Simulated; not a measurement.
A run: MoP with a change (strain tensor (xx, yy, zz, yz, xz, xy) = (+0.50, +2.13, −1.32, +1.20, −1.12, −0.13) %); PBE, no spin-orbit coupling.

Input:

Input:
```yaml
crystal:
  lattice:
    - [3.2584178979, -0.004214869, -0.0363127169]
    - [-1.6328591325, 2.8697477964, 0.0518503605]
    - [-0.0357747666, 0.0383301071, 3.152012471]
  atoms:
    - { symbol: Mo, position: [0, 0, 0] }
    - { symbol: P, position: [0.6666666667, 0.3333333333, 0.5] }
basis: { ecutwfc: 420, ecutrho_ratio: 4, xc_grid: 2, fft_grid_basis: typed }
kpoints: { mp_grid: { grid: [20, 20, 18] } }
hamiltonian:
  xc: pbe
  dispersion: none
  pseudopotentials: { kind: paw }
scf: { occupations: { method: fermi_dirac, width: 0.1 }, convergence: { dr2_threshold: 0.0000000002 } }
relax: { f_tol: 0.005, max_steps: 50 }
output: { forces: true, stress: true }
checkpoint: { write: state.ck, write_every: 1000 }
```

Output (explanatory and most iteration lines left out):

```
Relaxation: its limit of steps is 50 (relax.max_steps)
Pseudopotential: Mo, paw, valence charge 14
Pseudopotential: P, paw, valence charge 5
Crystal: 2 atoms, lattice volume = 29.444 Å³
Basis set: ecut = 420 eV, 593 PW (Γ), exchange–correlation on 48×48×48 points (8 copies of the dense FFT grid, shifted against one another)
Bands: 14, of which v1, the nominal top of the filled ones, is band 10 counted from 1 (9 counted from 0)
Symmetry: 1 space group operations
Space group: P1 (ITA 1), of the structure as read, at distance tolerance 3.1e-5 Å
k-points: 3604 of 7200 (time reversal used)
Functional: x = pbe(κ = 0.804, μ = 0.2195149727645171), c = pbe(β = 0.06672455060314922)
SCF iter   1: F=—  HF=-5713.049097 eV  |F-HF|=—  |Δ(HF+E_count)|=         —  Δρ=7.00e-3  dr2=6.60e-3  ethr=1.77e-3  ⟨swp⟩=5.1  Hψ=298171  notcnv=0
SCF iter   2: F=—  HF=-5713.049796 eV  |F-HF|=—  |Δ(HF+E_count)|=   6.99e-4  Δρ=4.05e-3  dr2=2.53e-3  ethr=3.47e-5  ⟨swp⟩=1.1  Hψ=79627  notcnv=0
SCF 1 converged in 7 iterations: F = -5713.050270 eV  dr2 = 1.99e-10
relax step   1: F+E_penalty+E_count = -5713.05027044 eV  Δ(F+E_penalty+E_count) = +0.000e0 eV  max|allowed force component| = 1.095e-1 eV/Å  Δτ_max = 0.0000 Å  (7 SCF iters, accepted)
Crystal: 2 atoms, lattice volume = 29.444 Å³
SCF iter   1: F=—  HF=-5713.050733 eV  |F-HF|=—  |Δ(HF+E_count)|=         —  Δρ=4.94e-4  dr2=4.57e-5  ethr=2.17e-7  ⟨swp⟩=2.0  Hψ=205787  notcnv=0
SCF iter   2: F=—  HF=-5713.050722 eV  |F-HF|=—  |Δ(HF+E_count)|=   1.03e-5  Δρ=2.14e-4  dr2=5.28e-6  ethr=2.17e-7  ⟨swp⟩=2.6  Hψ=71296  notcnv=0
SCF 2 converged in 6 iterations: F = -5713.050722 eV  dr2 = 1.53e-11
relax step   2: F+E_penalty+E_count = -5713.05072213 eV  Δ(F+E_penalty+E_count) = -4.517e-4 eV  max|allowed force component| = 1.163e-2 eV/Å  Δτ_max = 0.0037 Å  (6 SCF iters, accepted)
Crystal: 2 atoms, lattice volume = 29.444 Å³
SCF iter   1: F=—  HF=-5713.050726 eV  |F-HF|=—  |Δ(HF+E_count)|=         —  Δρ=5.86e-5  dr2=6.37e-7  ethr=3.40e-8  ⟨swp⟩=2.3  Hψ=138123  notcnv=0
SCF iter   2: F=—  HF=-5713.050727 eV  |F-HF|=—  |Δ(HF+E_count)|=   9.73e-7  Δρ=2.55e-5  dr2=7.54e-8  ethr=3.35e-9  ⟨swp⟩=1.0  Hψ=79288  notcnv=0
SCF 3 converged in 6 iterations: F = -5713.050727 eV  dr2 = 1.13e-13
relax step   3: F+E_penalty+E_count = -5713.05072724 eV  Δ(F+E_penalty+E_count) = -5.114e-6 eV  max|allowed force component| = 3.855e-4 eV/Å  Δτ_max = 0.0004 Å  (6 SCF iters, accepted)
SCF converged after 6 iterations
Free energy (F): -5713.050727 eV
Internal energy: -5713.021740 eV  (E = F + TS)
E sigma→0 (E₀):  -5713.036233 eV
Entropy (-TS):   -0.028988 eV (-14.494 meV/atom)
Fermi energy:    16.709825 eV
--- Forces (eV/Å), atoms counted from 1 ---
  atom   1  Mo     0.00003466    -0.00002401    -0.00038558
  atom   2  P     -0.00003466     0.00002389     0.00038549
--- Stress (GPa, compression-positive) ---
       -1.831169       0.216492       3.614123
        0.216492      -5.125686      -3.800793
        3.614123      -3.800793       2.762656
  P = ⅓ Tr σ = -1.3981 GPa (-13.981 kbar)
--- Relaxed structure (3 steps of the walk, 3 accepted, 0 SCFs on fresh bases) ---
  atoms:
    - { symbol: Mo, position: [-0.0005724403125318682, -0.0014213451788596344, 8.873640899607316e-5] }
    - { symbol: P, position: [0.667239107012532, 0.33475467847885965, 0.499911263591004] }
```

No phonon test of stability was made. All final runs are without spin polarisation. The cell was made from MoP (space group P-6m2, No. 187) by this change: strain tensor (xx, yy, zz, yz, xz, xy) = (+0.50, +2.13, −1.32, +1.20, −1.12, −0.13) %.
